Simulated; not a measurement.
## Response to strain in Ba2TiO4

Start from Ba2TiO4 (space group P4/mmm, No. 123; a = 3.928 Å, c = 8.544 Å; a cell from a computed database, its experimental status unchecked). Axes: x, y, z lie along a, b, c of the conventional cell.

Strains are applied to the cell and any free atomic positions relax; under biaxial strain the out-of-plane vector relaxes too; under stress the whole cell relaxes.

Computed with r2SCAN+rVV10, no spin-orbit coupling.

Notes on the quantities. pressure: mean of the normal stresses, compression positive; energy relative to the base: free energy F.

```csv
case,pressure,smallest direct gap,gap character,band gap,energy relative to the base
base,0.00 GPa,2.43 eV,"indirect, Γ–X (50 % along) → Γ",2.36 eV,0 meV/atom
"biaxial strain +0.59 %, plane normal [001], relaxed out of plane",-0.88 GPa,2.42 eV,"indirect, Γ–X (50 % along) → Γ",2.34 eV,–
isotropic strain −4.74 %,11.02 GPa,2.63 eV,"indirect, M → Γ",2.40 eV,+76 meV/atom
uniaxial strain ε_xx = +0.79 %,-0.60 GPa,2.42 eV,"indirect, k = (0, 1/4, 0) in the run's primitive reciprocal basis → Γ",2.35 eV,+0.7 meV/atom
"uniaxial stress, 1 GPa tension along x",–,2.42 eV,"indirect, Γ–X (57 % along) → Γ",2.34 eV,+0.3 meV/atom
```

Stability under load was not tested beyond the relaxation. All final runs are without spin polarisation. Labels are those of the standard path for the cell's own space group.
